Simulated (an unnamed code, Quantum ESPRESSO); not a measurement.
A Quantum ESPRESSO input for a self-consistent single point of Pb2Au (Ibam, 6 atoms in the cell) (DFT, PBEsol, plane waves, GBRV 1.5 ultrasoft (PBESOL) pseudopotentials):

```fortran
&control
    calculation = 'scf'
    outdir = './tmp'
    pseudo_dir = './'
    tprnfor = .true.
    tstress = .true.
/
&system
    ibrav = 0
    nat = 6
    ntyp = 2
    ecutwfc = 40
    ecutrho = 320
    occupations = 'smearing'
    smearing = 'gauss'
    degauss = 0.0099958
/
&electrons
    conv_thr = 1.0e-11
    mixing_beta = 0.7
/
ATOMIC_SPECIES
Pb   207.2000  pb_pbesol_v1.uspp.F.UPF
Au   196.9666  au_pbesol_v1.uspp.F.UPF
ATOMIC_POSITIONS crystal
Pb    0.1596600000    0.1595600000    0.3192200000
Pb    0.8403400000    0.8404400000    0.6807800000
Pb    0.3403400000    0.6595600000    0.9999000000
Pb    0.6596600000    0.3404400000    0.0001000000
Au    0.7500000000    0.2500000000    0.5000000000
Au    0.2500000000    0.7500000000    0.5000000000
K_POINTS automatic
4 4 4  0 0 0
CELL_PARAMETERS angstrom
  -3.5626270000     3.5676290000     2.7436320000
   3.5626270000    -3.5676290000     2.7436320000
   3.5626270000     3.5676290000    -2.7436320000
```

**Question.** Give the unnamed-code input for the same structure, mesh, smearing and functional.

**Answer.** One input that does it (others would too):

Unnamed-code input:
```yaml
crystal:
  lattice:
    - [-3.562627, 3.567629, 2.743632]
    - [3.562627, -3.567629, 2.743632]
    - [3.562627, 3.567629, -2.743632]
  atoms:
    - { symbol: Pb, position: [0.159660, 0.159560, 0.319220] }
    - { symbol: Pb, position: [0.840340, 0.840440, 0.680780] }
    - { symbol: Pb, position: [0.340340, 0.659560, 0.999900] }
    - { symbol: Pb, position: [0.659660, 0.340440, 0.000100] }
    - { symbol: Au, position: [0.750000, 0.250000, 0.500000] }
    - { symbol: Au, position: [0.250000, 0.750000, 0.500000] }
kpoints:
  mp_grid:
    grid: [4, 4, 4]
hamiltonian:
  xc: pbesol
  pseudopotentials:
    paw: { folder: ./paw }
    kind: paw
scf:
  occupations:
    method: gaussian
    width: 0.136 eV
output:
  forces: true
  eigenvalues: true
  stress: true
```

Basis, cutoffs, solver keys and any potentials are the target program's own. This input uses DFT, PBEsol, plane waves, PAW files made with PBE.

The starting cell comes from a database of computed structures (which also holds hypothetical and non-ambient phases and stackings), without a prior relaxation at this level. Its lattice was rescaled by a random factor within 2.5 % of one. For this run, on top of that: lattice scaled by 0.98.
